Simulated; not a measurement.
## A computed series for RbBr: response to strain

The parent structure is RbBr in the rock salt structure (space group Fm-3m, No. 225; a = 7.018 Å). Axes: x, y, z lie along the cube axes.

Strains are applied to the cell and any free atomic positions relax; under biaxial strain the out-of-plane vector relaxes too.

The values are results of PBE/PAW, without spin-orbit coupling, not measurements.

| biaxial strain, plane normal [111], relaxed out of plane (%) | out-of-plane strain (%) |
|---|---|
| -2.5 | 2.55 |
| -2.08 | 2.13 |
| -1.67 | 1.71 |
| -1.25 | 1.29 |
| -0.83 | ? |
| -0.42 | 0.44 |
| 0 | 0.00 |

Fit ε⊥ = −νε + γε² (strains in %) to the rows shown and predict the withheld row.

Least squares on the printed values gives ν = 1.04 (the biaxial Poisson response) and γ = -0.009 (largest residual 0.01 %); this predicts 0.86 %, and the run gives 0.86 %, in agreement.

No phonon test of stability was made.
